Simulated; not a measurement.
# A computed series for Si: response to strain

Take Si in the diamond structure (space group Fd-3m, No. 227; a = 5.4338 Å) as the base. Axes: x, y, z lie along the cube axes.

Strains are applied to the cell and any free atomic positions relax; under biaxial strain the out-of-plane vector relaxes too.

The values are results of PBEsol (plane waves to 420 eV, PAW, scalar-relativistic without spin-orbit coupling), not measurements.

Computed cases, in order: biaxial strain −3.00 %, plane normal [001], relaxed out of plane; biaxial strain −2.50 %, plane normal [001], relaxed out of plane; biaxial strain −2.00 %, plane normal [001], relaxed out of plane; biaxial strain −1.50 %, plane normal [001], relaxed out of plane; biaxial strain −1.00 %, plane normal [001], relaxed out of plane; biaxial strain −0.50 %, plane normal [001], relaxed out of plane; the unstrained base; biaxial strain +0.50 %, plane normal [001], relaxed out of plane; biaxial strain +1.00 %, plane normal [001], relaxed out of plane; biaxial strain +1.50 %, plane normal [001], relaxed out of plane; biaxial strain +2.00 %, plane normal [001], relaxed out of plane; biaxial strain +2.50 %, plane normal [001], relaxed out of plane; biaxial strain +3.00 %, plane normal [001], relaxed out of plane.

Q: Between which two neighbouring cases does the band gap open or close?

A: Between biaxial strain +2.50 %, plane normal [001], relaxed out of plane (0.06 eV) and biaxial strain +3.00 %, plane normal [001], relaxed out of plane (zero). The whole series: biaxial strain −3.00 %, plane normal [001], relaxed out of plane: 0.11 eV; biaxial strain −2.50 %, plane normal [001], relaxed out of plane: 0.17 eV; biaxial strain −2.00 %, plane normal [001], relaxed out of plane: 0.23 eV; biaxial strain −1.50 %, plane normal [001], relaxed out of plane: 0.29 eV; biaxial strain −1.00 %, plane normal [001], relaxed out of plane: 0.35 eV; biaxial strain −0.50 %, plane normal [001], relaxed out of plane: 0.41 eV; the unstrained base: 0.47 eV; biaxial strain +0.50 %, plane normal [001], relaxed out of plane: 0.38 eV; biaxial strain +1.00 %, plane normal [001], relaxed out of plane: 0.30 eV; biaxial strain +1.50 %, plane normal [001], relaxed out of plane: 0.22 eV; biaxial strain +2.00 %, plane normal [001], relaxed out of plane: 0.14 eV; biaxial strain +2.50 %, plane normal [001], relaxed out of plane: 0.06 eV; biaxial strain +3.00 %, plane normal [001], relaxed out of plane: zero.

The mesh was chosen for an insulator and is coarse for the gapless case. Stability against distortions was not tested. PBEsol underestimates the gap of Si, strained or not, so the closing at +3.00 % belongs to the functional: real Si should keep a gap there.

The program is a quantum-chemistry and plane-wave code.
